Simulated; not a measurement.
Defect migration in BeTe (F-43m): interstitial H, charge state +1. Calculation: PBE, PAW (plane waves to 420 eV).

64-site cell at the relaxed PBE lattice, the Γ point alone, smearing 0.01 eV, spin-restricted, no finite-size correction. No zero-point or tunnelling terms. Spin-orbit coupling is left out. The charge state is imposed; whether it is stable for some Fermi level was not computed. Sites that were not tried may lie lower. The order of the sites in energy changes with the mesh.

Barriers: single points on a 2×2×2 k-point mesh shifted by half a step at the bands' geometries.

The step: several atoms move together, H the farthest; the atom moves 1.89 Å along (0.00, -0.24, -0.24) of the unit cell; the moving atom starts with neighbours Be at 1.72; Te at 1.70 Å and ends with Be at 1.72; Te at 1.70 Å.

Problem. Estimate the migration barrier of this step that PBE, PAW returns for this input.

Solution. 0.15 eV, the same both ways. At the saddle the moving atom has neighbours Be at 1.52; 2 Te at 2.04 Å. The check of the saddle point's order was inconclusive, and it lies on a symmetry element of the cell, where a band can be held.
